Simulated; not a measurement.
The starting structures come from a database of crystals and need not be the phases stable at ambient conditions.

Evanescent states of RbF (Fm-3m, rock salt, 2 atoms a cell, 22.3 Å³ an atom) along the normal of (111)

The numbers are results of r2SCAN (plane waves, PAW), not measurements.

The gap is the functional's own. No spin-orbit coupling. Mid-gap values are those at the computed energy nearest the middle.

Energies count from the valence-band top; κ is the least over a 12×12 mesh across the current.

```json
[
 {"E (eV)": "0.14", "κ (1/Å)": "0.314", "where": "Γ"},
 {"E (eV)": "0.43", "κ (1/Å)": "0.417", "where": "Γ"},
 {"E (eV)": "0.72", "κ (1/Å)": "0.474", "where": "Γ"},
 {"E (eV)": "1.01", "κ (1/Å)": "0.509", "where": "Γ"},
 {"E (eV)": "1.30", "κ (1/Å)": "0.530", "where": "Γ"},
 {"E (eV)": "1.59", "κ (1/Å)": "0.543", "where": "Γ"},
 {"E (eV)": "1.89", "κ (1/Å)": "0.549", "where": "Γ"},
 {"E (eV)": "2.17", "κ (1/Å)": "0.550", "where": "Γ"},
 {"E (eV)": "2.46", "κ (1/Å)": "0.547", "where": "Γ"},
 {"E (eV)": "2.75", "κ (1/Å)": "0.540", "where": "Γ"},
 {"E (eV)": "3.04", "κ (1/Å)": "0.531", "where": "Γ"},
 {"E (eV)": "3.33", "κ (1/Å)": "0.518", "where": "Γ"},
 {"E (eV)": "3.62", "κ (1/Å)": "0.503", "where": "Γ"},
 {"E (eV)": "3.92", "κ (1/Å)": "0.484", "where": "Γ"},
 {"E (eV)": "4.21", "κ (1/Å)": "0.463", "where": "Γ"},
 {"E (eV)": "4.50", "κ (1/Å)": "0.438", "where": "Γ"},
 {"E (eV)": "4.79", "κ (1/Å)": "0.409", "where": "Γ"},
 {"E (eV)": "5.08", "κ (1/Å)": "0.376", "where": "Γ"},
 {"E (eV)": "5.37", "κ (1/Å)": "0.337", "where": "Γ"},
 {"E (eV)": "5.66", "κ (1/Å)": "0.289", "where": "Γ"},
 {"E (eV)": "5.95", "κ (1/Å)": "0.227", "where": "Γ"},
 {"E (eV)": "6.24", "κ (1/Å)": "0.132", "where": "Γ"}
]
```

Question: How thick must the barrier be to attenuate the transmission by 10^8 when the electrodes' Fermi level lies at 4.21 eV, and what attenuation does that film give at 4.50 eV?

Answer: d = 8 ln 10 / (2 × 0.463) = 19.9 Å. At 4.50 eV it gives 8 × 0.438/0.463 = 7.6 decades.
